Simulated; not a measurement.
**WS2, element substitutions**

Consider WS2 in the 2H-MoS2 type structure (space group P6_3/mmc, No. 194; a = 3.154 Å, c = 12.137 Å; layered, stacked along the Cartesian z axis).

Each row replaces one element on all its sites; cell and atoms are relaxed.

Level of theory: PBE-D3(BJ), PAW, cutoff 420 eV, no spin-orbit coupling.

Candidates:
(a) W → P
(b) S → Ru
(c) S → Mo

Base values:

The shortest interatomic distance is 2.407 Å.

Problem. Order them by shortest interatomic distance, lowest first.

Solution. (a) W → P (2.384 Å), (b) S → Ru (2.660 Å), (c) S → Mo (2.742 Å)

Whether these cells are dynamically stable was not tested. As relaxed here, PS2, Ru2W and Mo2W are hypothetical phases, not in the database extracts checked. The final runs are not spin-polarised. Ru2W and Mo2W changed shape or symmetry markedly on relaxing and may have left the parent's structure type. The D3 term's C6 switches between coordination references near this geometry, which can add small steps to energies.
